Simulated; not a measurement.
KBr: band gap against strain

KBr (rock salt, Fm-3m, 37.688 Å³/atom at rest) under an equal strain ε in the (001) plane with the normal axis free, as in a coherent film. PBE in a plane-wave DFT program (PAW, default set), 420 eV, 9×9×9 Γ-centred mesh, Fermi-Dirac smearing 0.05 eV; ions are relaxed within the symmetry of each cell. Gaps are the smallest over the k-mesh and a band path, without spin-orbit coupling; in all rows the valence edge lies at Γ and the conduction edge at Γ.

Here s stands for strain and Eg for gap.

```
strain (%)  gap (eV)
----------  --------
0.00           4.311
0.50           4.289
1.00           4.267
1.50           4.246
3.00               ?
```

Question: Fit Eg against s with a straight line, and predict the withheld value at s = 3.00.

Answer: Means: s 0.75000, Eg 4.2782. About the means, the sum of products is -0.054250 and the sum of squares of s is 1.2500; the slope is their ratio. Least squares gives Eg = 4.3108 - 0.04340·s. Residuals (row less fit): 0.0002, -0.0001, -0.0004, 0.0003; standard error 0.0004 (degrees of freedom: 2). Over these rows the gap moves by -4.3 ± 0.03 eV per unit strain. At the withheld row, Eg = 4.3108 - 0.04340 × 3.0 = 4.1806 eV. The calculation gives 4.186 eV, 0.0054 eV above the prediction (4.3 % of the range of Eg with this row included). The row lies outside the fitted rows, so this is an extrapolation. The fitted rows scatter only by rounding.

One order more, fitted to all 7 runs of the series, follows each within 0.001, so the miss is the next term of a smooth law. Spin-orbit coupling is left out, which can shift this property for KBr. Rows are the converged runs of the series near zero and its far end; series whose fitted rows scatter by over a few per cent of the range, as at a crossing or softening among them, aren't shown in this form. Most that stay on the fit to the last digits aren't either.
